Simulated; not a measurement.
A periodic model of liquid or glassy (it is in mid-quench) Ru₂₄Al₂₄: The frame is taken from the quench, at a set temperature of 2175 K (mean kinetic temperature of the ramp that ends there 2449 K), run with the CHGNet potential and a short-range wall. The volume is set by the preparation, not predicted. It is a model cell: composition and starting density were chosen by hand, and all elements were melted together. Levels lie close to the Fermi energy in this frame, and no moments were tried. The stretch lasted under a few ps.

```xyz
48
Lattice="9.0417 0.0000 0.0000 0.0000 9.0417 0.0000 0.0000 0.0000 9.0417" Properties=species:S:1:pos:R:3 pbc="T T T"
Ru     2.3451     8.4467     2.5926
Ru     4.3557     8.6229     7.3886
Ru     8.5240     7.5325     8.2063
Ru     3.0645     5.7026     0.5700
Ru     3.9268     4.5767     3.2605
Ru     5.1969     0.3898     1.2574
Ru     7.5509     0.2338     3.6187
Ru     6.8406     2.6087     0.7594
Ru     0.3932     3.7589     6.4931
Ru     1.4299     8.0044     6.8307
Ru     5.0687     8.3842     3.7772
Ru     0.0170     2.5502     2.7721
Ru     5.9782     6.5501     8.7386
Ru     6.1146     5.2463     4.0850
Ru     5.8850     4.9602     1.6218
Ru     6.3866     2.3824     3.5160
Ru     1.0233     5.1826     4.0590
Ru     2.7212     1.4990     6.4447
Ru     0.1024     3.3752     0.1572
Ru     7.8978     0.0810     6.0804
Ru     7.3121     2.2020     7.2846
Ru     5.2103     4.2941     8.1483
Ru     8.5880     5.8369     5.6741
Ru     8.1638     4.9383     2.6591
Al     0.7718     1.0805     4.8543
Al     4.8469     2.7451     1.9836
Al     0.4236     7.6546     4.3490
Al     5.1470     3.7662     5.7843
Al     6.3634     7.4422     5.5962
Al     2.9181     8.0502     0.1889
Al     0.6054     6.8668     1.1398
Al     2.6193     3.4488     8.1988
Al     7.5567     4.7150     8.2150
Al     4.2702     1.8219     8.4871
Al     3.7450     1.3216     3.9459
Al     2.4381     1.6617     1.7167
Al     3.1287     8.0907     5.1420
Al     0.6601     1.2744     7.8212
Al     6.9898     7.5943     2.0679
Al     1.0694     5.5558     7.9546
Al     3.4821     6.3038     7.1545
Al     6.9326     8.9818     8.5452
Al     4.2776     6.9368     2.0942
Al     5.6722     1.0103     5.8005
Al     2.4411     3.2449     4.6264
Al     8.9197     0.8182     1.2725
Al     1.4650     4.3464     1.9169
Al     7.8922     2.9557     5.0744
```

Method: PBE, scalar-relativistic without spin-orbit coupling (plane waves to 420 eV, PAW). Sampling: one k-point at (1/4, 1/4, 1/4); Fermi-Dirac width 0.1 eV; no spin polarisation. One k-point is coarse where levels lie close to the Fermi energy, as here: forces can move by some tenths of an eV/Å on a denser mesh.

Q: What static pressure (without the ions' kinetic part) does the frame have on this sampling and cutoff?

A: 5.60 GPa

Q: List the forces that the calculation returns.

A: 
| atom | Fx | Fy | Fz |
|---|---|---|---|
| Ru1 | -0.83 | -0.07 | 0.45 |
| Ru2 | 1.47 | -0.93 | -0.53 |
| Ru3 | -0.11 | -2.77 | -0.09 |
| Ru4 | -0.63 | -1.92 | -0.70 |
| Ru5 | -1.55 | -0.55 | -0.10 |
| Ru6 | -0.63 | -0.46 | 0.39 |
| Ru7 | 1.06 | 0.93 | -0.21 |
| Ru8 | 0.68 | -0.45 | -0.22 |
| Ru9 | 2.82 | -0.97 | 0.59 |
| Ru10 | 0.77 | 0.11 | -0.99 |
| Ru11 | 1.13 | 0.05 | 0.60 |
| Ru12 | 0.42 | 0.18 | 1.94 |
| Ru13 | -0.95 | 2.18 | 0.44 |
| Ru14 | 1.38 | 2.06 | 1.09 |
| Ru15 | 0.85 | 0.59 | -0.88 |
| Ru16 | -1.43 | -0.44 | 0.81 |
| Ru17 | 2.84 | -0.20 | 0.50 |
| Ru18 | 0.72 | 0.72 | -0.59 |
| Ru19 | 2.17 | -1.49 | -0.05 |
| Ru20 | 2.80 | -0.21 | 1.00 |
| Ru21 | -0.75 | 0.99 | 1.01 |
| Ru22 | -2.44 | -1.63 | 0.00 |
| Ru23 | -3.27 | 1.49 | 2.55 |
| Ru24 | -1.17 | -0.10 | -1.12 |
| Al25 | 0.95 | 0.58 | -0.18 |
| Al26 | -3.26 | 0.73 | -2.02 |
| Al27 | 0.34 | 0.05 | -1.08 |
| Al28 | -0.13 | -0.37 | -0.45 |
| Al29 | -0.61 | -2.05 | 0.53 |
| Al30 | -0.48 | 1.58 | -0.36 |
| Al31 | 0.38 | -0.17 | 2.02 |
| Al32 | -1.32 | 1.24 | -0.62 |
| Al33 | 0.08 | 1.50 | -0.94 |
| Al34 | 2.24 | -1.10 | -0.10 |
| Al35 | 0.46 | -0.31 | -0.04 |
| Al36 | -0.86 | 0.29 | -0.65 |
| Al37 | -0.29 | -0.20 | -0.52 |
| Al38 | -0.21 | -0.04 | -0.63 |
| Al39 | -0.07 | -1.58 | -1.15 |
| Al40 | -0.14 | 0.82 | 0.21 |
| Al41 | 0.94 | -0.75 | 0.19 |
| Al42 | -3.09 | 2.63 | 0.40 |
| Al43 | 0.85 | -0.02 | 1.00 |
| Al44 | -1.04 | 0.49 | -0.56 |
| Al45 | -1.44 | 0.94 | 1.28 |
| Al46 | -0.37 | -2.18 | -0.27 |
| Al47 | 2.12 | -0.11 | -1.09 |
| Al48 | -0.41 | 0.93 | -0.87 |
(forces in eV/Å)
